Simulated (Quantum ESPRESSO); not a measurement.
**Input and output of a self-consistent single point for CdIn3 (P6_3/mmc, 8 atoms in the cell) (Quantum ESPRESSO)**

Method: PBEsol, GBRV 1.5 ultrasoft (PBESOL) pseudopotentials (plane waves; Quantum ESPRESSO 7.5).

Input as run:

```fortran
&CONTROL
  calculation = 'scf',
  prefix = 'CdIn3',
  outdir = './work',
  pseudo_dir = './',
  tprnfor = .true.,
  tstress = .true.,
/
&SYSTEM
  ibrav = 4,
  celldm(1) = 12.350455929,
  celldm(3) = 0.84870970153,
  nat = 8,
  ntyp = 2,
  ecutwfc = 40,
  ecutrho = 200,
  occupations = 'smearing',
  smearing = 'fd',
  degauss = 0.0099958,
/
&ELECTRONS
  conv_thr = 1.0d-10,
/
ATOMIC_SPECIES
Cd   112.4140  cd_pbesol_v1.uspp.F.UPF
In   114.8180  in_pbesol_v1.4.uspp.F.UPF
ATOMIC_POSITIONS {crystal}
Cd    0.666666667    0.333333333    0.250000000
Cd    0.333333333    0.666666667    0.750000000
In    0.333950000    0.166975000    0.750000000
In    0.666050000    0.833025000    0.250000000
In    0.166975000    0.333950000    0.250000000
In    0.833025000    0.666050000    0.750000000
In    0.833025000    0.166975000    0.750000000
In    0.166975000    0.833025000    0.250000000
K_POINTS {automatic}
3 3 4  0 0 0
```

Log, with long lists cut:

```
     G-vector sticks info
     --------------------
     sticks:   dense  smooth     PW     G-vecs:    dense   smooth      PW
     Sum        2107    1675    499                66257    47269    7253

     bravais-lattice index     =            4
     lattice parameter (alat)  =      12.3505  a.u.
     unit-cell volume          =    1384.6460 (a.u.)^3
     number of atoms/cell      =            8
     number of atomic types    =            2
     number of electrons       =       102.00
     number of Kohn-Sham states=           61
     kinetic-energy cutoff     =      40.0000  Ry
     charge density cutoff     =     200.0000  Ry
     scf convergence threshold =      1.0E-10
     mixing beta               =       0.7000
     number of iterations used =            8  plain     mixing
     Exchange-correlation= SLA  PW   PSX  PSC
                           (   1   4  10   8   0   0   0)

     crystal axes: (cart. coord. in units of alat)
               a(1) = (   1.000000   0.000000   0.000000 )
               a(2) = (  -0.500000   0.866025   0.000000 )
               a(3) = (   0.000000   0.000000   0.848710 )

     reciprocal axes: (cart. coord. in units 2 pi/alat)
               b(1) = (  1.000000  0.577350 -0.000000 )
               b(2) = (  0.000000  1.154701  0.000000 )
               b(3) = (  0.000000 -0.000000  1.178259 )

     ./cd_pbesol_v1.uspp.F.UPF
     Pseudo is Ultrasoft + core correction, Zval = 12.0
     Using radial grid of  889 points,  6 beta functions with:
     Q(r) pseudized with  6 coefficients,  rinner =    1.000   1.000   1.000
                                                       1.000   1.000

     ./in_pbesol_v1.4.uspp.F.UPF
     Pseudo is Ultrasoft + core correction, Zval = 13.0
     Using radial grid of  889 points,  6 beta functions with:
     Q(r) pseudized with  6 coefficients,  rinner =    1.400   1.400   1.400
                                                       1.400   1.400

     atomic species   valence    mass     pseudopotential
     Cd               12.00   112.41400     Cd( 1.00)
     In               13.00   114.81800     In( 1.00)

     24 Sym. Ops., with inversion, found (12 have fractional translation)

   Cartesian axes

     site n.     atom                  positions (alat units)
         1        Cd     tau(   1) = (   0.5000000   0.2886751   0.2121774  )
         2        Cd     tau(   2) = (  -0.0000000   0.5773503   0.6365323  )
         3        In     tau(   3) = (   0.2504625   0.1446046   0.6365323  )
         4        In     tau(   4) = (   0.2495375   0.7214208   0.2121774  )
         5        In     tau(   5) = (   0.0000000   0.2892092   0.2121774  )
         6        In     tau(   6) = (   0.5000000   0.5768162   0.6365323  )
         7        In     tau(   7) = (   0.7495375   0.1446046   0.6365323  )
         8        In     tau(   8) = (  -0.2495375   0.7214208   0.2121774  )

     number of k points=     9  Fermi-Dirac smearing, width (Ry)=  0.0100
                       cart. coord. in units 2pi/alat
        k(    1) = (   0.0000000   0.0000000   0.0000000), wk =   0.0555556
        k(    2) = (   0.0000000   0.0000000   0.2945648), wk =   0.1111111
        k(    3) = (   0.0000000   0.0000000  -0.5891296), wk =   0.0555556
        k(    4) = (   0.0000000   0.3849002   0.0000000), wk =   0.3333333
        k(    5) = (   0.0000000   0.3849002   0.2945648), wk =   0.6666667
        k(    6) = (   0.0000000   0.3849002  -0.5891296), wk =   0.3333333
        k(    7) = (   0.3333333   0.5773503   0.0000000), wk =   0.1111111
        k(    8) = (   0.3333333   0.5773503   0.2945648), wk =   0.2222222
        k(    9) = (   0.3333333   0.5773503  -0.5891296), wk =   0.1111111

     Dense  grid:    66257 G-vectors     FFT dimensions: (  60,  60,  48)

     Smooth grid:    47269 G-vectors     FFT dimensions: (  50,  50,  48)

     Initial potential from superposition of free atoms

     starting charge      91.9999, renormalised to     102.0000

     negative rho (up, down):  4.603E-02 0.000E+00

     Self-consistent Calculation

     iteration #  1     ecut=    40.00 Ry     beta= 0.70
     Davidson diagonalization with overlap
     ethr =  1.00E-02,  avg # of iterations =  2.2

     negative rho (up, down):  3.540E-02 0.000E+00

     total energy              =   -1018.94667177 Ry
     estimated scf accuracy    <      20.06497947 Ry

     iteration #  2     ecut=    40.00 Ry     beta= 0.70
     Davidson diagonalization with overlap
     ethr =  1.00E-02,  avg # of iterations =  2.2

     negative rho (up, down):  4.197E-02 0.000E+00

     total energy              =   -1026.83199564 Ry
     estimated scf accuracy    <       7.33127122 Ry

     iteration #  3     ecut=    40.00 Ry     beta= 0.70
     Davidson diagonalization with overlap
     ethr =  7.19E-03,  avg # of iterations =  2.0

     negative rho (up, down):  4.210E-02 0.000E+00

     total energy              =   -1028.00614254 Ry
     estimated scf accuracy    <       0.26113510 Ry

   [... 7 blocks of this kind left out ...]

     iteration # 11     ecut=    40.00 Ry     beta= 0.70
     Davidson diagonalization with overlap
     ethr =  1.39E-12,  avg # of iterations =  5.2

     negative rho (up, down):  4.199E-02 0.000E+00

     total energy              =   -1028.05847593 Ry
     estimated scf accuracy    <          4.3E-10 Ry

     iteration # 12     ecut=    40.00 Ry     beta= 0.70
     Davidson diagonalization with overlap
     ethr =  4.17E-13,  avg # of iterations =  2.4

     negative rho (up, down):  4.199E-02 0.000E+00

     End of self-consistent calculation

          k = 0.0000 0.0000 0.0000 (  5925 PWs)   bands (ev):

    -4.7178  -4.6698  -4.6698  -4.6482  -4.6240  -4.5702  -4.5702  -4.5496
    -4.5338  -4.5338  -4.5111  -4.4774  -4.4774  -4.4573  -4.4326  -4.3916
    -4.3916  -4.3695  -4.3695  -4.3312  -4.3312  -4.3220  -4.3220  -4.2933
    -4.2933  -4.2190  -4.2190  -4.2180  -4.1834  -4.1624   0.7171   1.2941
     1.4055   1.4055   1.4648   1.4648   1.4737   1.4737   1.4751   1.5000
     1.5000   5.5539   5.5539   5.5909   6.2744   6.2744   6.3972   6.7736
     6.8404  10.3482  10.3482  10.6608  10.6608  10.6848  11.1135  11.1135
    11.5430  11.9122  13.4229  13.4229  13.5220

          k = 0.0000 0.0000 0.2946 (  5931 PWs)   bands (ev):

    -4.7028  -4.6565  -4.6565  -4.6551  -4.6365  -4.5883  -4.5883  -4.5513
    -4.5513  -4.5331  -4.4996  -4.4996  -4.4995  -4.4703  -4.4026  -4.3749
    -4.3749  -4.3654  -4.3654  -4.3226  -4.3226  -4.3225  -4.3225  -4.2921
    -4.2921  -4.2654  -4.2004  -4.2004  -4.1772  -4.1645   1.0297   1.3316
     1.3916   1.3916   1.4293   1.4293   1.4870   1.4870   1.5034   1.5214
     1.5214   3.8290   5.8590   5.8590   6.6474   6.6474   6.7041   6.7718
     8.4434   8.4434   9.2833   9.3881   9.3881   9.4427   9.6753  13.5717
    13.5717  14.6193  14.9221  14.9221  14.9826

   [... 7 blocks of this kind left out ...]

     the Fermi energy is     9.9257 ev

!    total energy              =   -1028.05847593 Ry
     estimated scf accuracy    <          5.1E-12 Ry
     smearing contrib. (-TS)   =      -0.01873744 Ry
     internal energy E=F+TS    =   -1028.03973849 Ry

     The total energy is F=E-TS. E is the sum of the following terms:
     one-electron contribution =    -280.15624071 Ry
     hartree contribution      =     228.56889135 Ry
     xc contribution           =    -302.21494407 Ry
     ewald contribution        =    -674.23744506 Ry

     convergence has been achieved in  12 iterations

     negative rho (up, down):  4.199E-02 0.000E+00

     Forces acting on atoms (cartesian axes, Ry/au):

     atom    1 type  1   force =    -0.00000000    0.00000000    0.00000000
     atom    2 type  1   force =     0.00000000   -0.00000000    0.00000000
     atom    3 type  2   force =     0.00147640    0.00085240   -0.00000000
     atom    4 type  2   force =    -0.00147640   -0.00085240   -0.00000000
     atom    5 type  2   force =     0.00000000    0.00170480   -0.00000000
     atom    6 type  2   force =     0.00000000   -0.00170480   -0.00000000
     atom    7 type  2   force =    -0.00147640    0.00085240   -0.00000000
     atom    8 type  2   force =     0.00147640   -0.00085240   -0.00000000

     Total force =     0.004176     Total SCF correction =     0.000012

     negative rho (up, down):  4.199E-02 0.000E+00
          total   stress  (Ry/bohr**3)                   (kbar)     P=      -24.90
  -0.00013027   0.00000000   0.00000000          -19.16        0.00        0.00
   0.00000000  -0.00013027  -0.00000000            0.00      -19.16       -0.00
   0.00000000  -0.00000000  -0.00024720            0.00       -0.00      -36.36

   JOB DONE.
```

The run converged in 12 iterations.

The starting cell comes from a database of computed structures (which also holds hypothetical and non-ambient phases and stackings), without a prior relaxation at this level.

Cost on one core of a shared machine: roughly 60 s.
